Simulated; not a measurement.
Start of a relaxation of (PbS)6/(PbSe)6 rock salt (001) superlattice on PbS +3.0%:

```xyz
24
Lattice="4.3769 0.0000 0.0000 0.0000 4.3769 0.0000 0.0000 0.0000 36.3469" Properties=species:S:1:pos:R:3 pbc="T T T"
Pb     0.0000     0.0000     0.0000
S      2.1884     2.1884     0.0000
Pb     2.1884     2.1884     2.9396
S      0.0000     0.0000     2.9396
Pb     0.0000     0.0000     5.8792
S      2.1884     2.1884     5.8792
Pb     2.1884     2.1884     8.8187
S      0.0000     0.0000     8.8187
Pb     0.0000     0.0000    11.7583
S      2.1884     2.1884    11.7583
Pb     2.1884     2.1884    14.6979
S      0.0000     0.0000    14.6979
Pb     0.0000     0.0000    17.7268
Se     2.1884     2.1884    17.7268
Pb     2.1884     2.1884    20.8451
Se     0.0000     0.0000    20.8451
Pb     0.0000     0.0000    23.9633
Se     2.1884     2.1884    23.9633
Pb     2.1884     2.1884    27.0815
Se     0.0000     0.0000    27.0815
Pb     0.0000     0.0000    30.1998
Se     2.1884     2.1884    30.1998
Pb     2.1884     2.1884    33.3180
Se     0.0000     0.0000    33.3180
```

Method: PBE (plane waves to 420 eV, PAW). Scalar-relativistic, without spin–orbit coupling. Its k-point mesh 7×7×1, Fermi–Dirac width 0.01 eV.

Held fixed: cell quantities a, b, angles; free forces relaxed under 0.02 eV/Å.

### Question
What does it relax into, and how much energy is released?

### Answer
The energy falls by 0.031 eV, and the end has space group P4/nmm, which the start had and the run cannot lower.

```xyz
24
Lattice="4.3769 0.0000 0.0000 0.0000 4.3769 0.0000 0.0000 0.0000 36.5774" Properties=species:S:1:pos:R:3 pbc="T T T"
Pb     0.0000     0.0000    -0.0384
S      2.1884     2.1884    -0.0652
Pb     2.1884     2.1884     2.9151
S      0.0000     0.0000     2.9234
Pb     0.0000     0.0000     5.9058
S      2.1884     2.1884     5.9046
Pb     2.1884     2.1884     8.8853
S      0.0000     0.0000     8.8865
Pb     0.0000     0.0000    11.8760
S      2.1884     2.1884    11.8677
Pb     2.1884     2.1884    14.8295
S      0.0000     0.0000    14.8563
Pb     0.0000     0.0000    17.8718
Se     2.1884     2.1884    17.9178
Pb     2.1884     2.1884    21.0266
Se     0.0000     0.0000    21.0051
Pb     0.0000     0.0000    24.1211
Se     2.1884     2.1884    24.1329
Pb     2.1884     2.1884    27.2474
Se     0.0000     0.0000    27.2356
Pb     0.0000     0.0000    30.3419
Se     2.1884     2.1884    30.3634
Pb     2.1884     2.1884    33.4967
Se     0.0000     0.0000    33.4507
```
